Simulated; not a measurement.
Start from BN in the h-BN type structure (space group P6_3/mmc, No. 194; a = 2.506 Å, c = 6.616 Å; layered, stacked along the Cartesian z axis). Axes: x lies along a and z along c of the hexagonal cell.

Modification: tensor shear ε_xz = −0.67 % (engineering shear γ = -0.0134); the atoms relax in the strained cell.

Levels (PAW, earlier PAW set): PBE-D3(BJ) (420 eV, no spin-orbit coupling); r2SCAN (500 eV, no spin-orbit coupling); HSE06 (420 eV, no SOC); PBE+SOC (420 eV, spin-orbit coupling included).

One geometry, relaxed with PBE-D3(BJ), under each level:

```json
[
 {"level": "PBE-D3(BJ)", "band gap": "4.24 eV", "lowest conduction level above the VBM at special points": "V₂ 4.24 eV; Y 4.24 eV; L₂ 4.65 eV; M 4.71 eV"},
 {"level": "r2SCAN", "band gap": "4.79 eV", "lowest conduction level above the VBM at special points": "V₂ 4.79 eV; Y 4.79 eV; L₂ 5.21 eV; M 5.27 eV"},
 {"level": "HSE06", "band gap": "5.53 eV", "lowest conduction level above the VBM at special points": "V₂ 5.53 eV; Y 5.53 eV; L₂ 5.96 eV"},
 {"level": "PBE+SOC", "band gap": "4.24 eV", "lowest conduction level above the VBM at special points": "V₂ 4.24 eV; Y 4.24 eV; L₂ 4.65 eV; M 4.71 eV"}
]
```

Single points use the geometry relaxed with PBE-D3(BJ). The hybrid gap comes from the SCF mesh plus the semilocal run's edge points and a few special points and is an upper bound. Differences between runs with and without spin-orbit coupling are approximate. No phonon test of stability was made. Labels are those of the standard path for the sheared cell's space group, C2/c, not of the hexagonal cell: M here is (0, 1/2, 1/2), which is an L point of the hexagonal zone, and V₂ and Y derive from the hexagonal M points.
